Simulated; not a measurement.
Antifluorite K2O was calculated with PBE0 (PAW).

Settings: plane-wave cutoff 460 eV, 8×8×8 k mesh, Fermi–Dirac smearing 0.01 eV, scalar-relativistic PAW data made under PBE.

Results at a series of volumes:

| V (Å³/atom) | E − E_lowest (meV/atom) |
|---|---|
| 20.680 | 5.75 |
| 21.294 | 1.02 |
| 21.769 | 0.00 |
| 22.313 | 1.30 |
| 22.857 | 4.92 |

**Question.** Fit the third-order Birch–Murnaghan equation and give B0 and B′.

**Answer.** V0 = 21.761 Å³/atom, B0 = 31.3 GPa, B′ = 4.5 (fit to the energies at full precision).

Measured, for comparison: equilibrium volume per atom 22.26 Å³/atom (temperature not stated, no zero-point or thermal correction; as tabulated in Syrotyuk et al. (2015), arXiv:1510.06546). Computed (rounded) less measured: equilibrium volume per atom -2.2 %.

Computed values are for the static lattice.

The program is a quantum-chemistry and plane-wave code.
